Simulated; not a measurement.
## SiAs (space group C2/m, No. 12; the known layered monoclinic phase)

```yaml
crystal:
  lattice:
    - [7.98653, -1.83467, 0.00000]
    - [7.98653, 1.83467, 0.00000]
    - [-2.63335, 0.00000, 9.13952]
  atoms:
    - { symbol: Si, position: [0.63190, 0.63190, 0.91694] }
    - { symbol: Si, position: [0.36810, 0.36810, 0.08306] }
    - { symbol: Si, position: [0.73863, 0.73863, 0.79211] }
    - { symbol: Si, position: [0.26137, 0.26137, 0.20789] }
    - { symbol: Si, position: [0.06692, 0.06692, 0.59044] }
    - { symbol: Si, position: [0.93308, 0.93308, 0.40956] }
    - { symbol: As, position: [0.03662, 0.03662, 0.82477] }
    - { symbol: As, position: [0.96338, 0.96338, 0.17523] }
    - { symbol: As, position: [0.33750, 0.33750, 0.82348] }
    - { symbol: As, position: [0.66250, 0.66250, 0.17652] }
    - { symbol: As, position: [0.65216, 0.65216, 0.54437] }
    - { symbol: As, position: [0.34784, 0.34784, 0.45563] }
```

Level of theory: PBEsol (PAW; 420 eV plane waves; no spin-orbit coupling). k-mesh 8×8×3 (Γ-centred); smearing 0.05 eV (Fermi–Dirac).

The volume per atom is 22.32 Å³, the density is 3.83 g/cm³ and the band gap is 0.82 eV (uncertain: the edges found on the path are not clean extrema). The total energy is -2717.330 eV/atom (σ→0; compares only within this code and set-up).

No phonon test of stability was made. No dispersion term is included in the PBEsol runs.
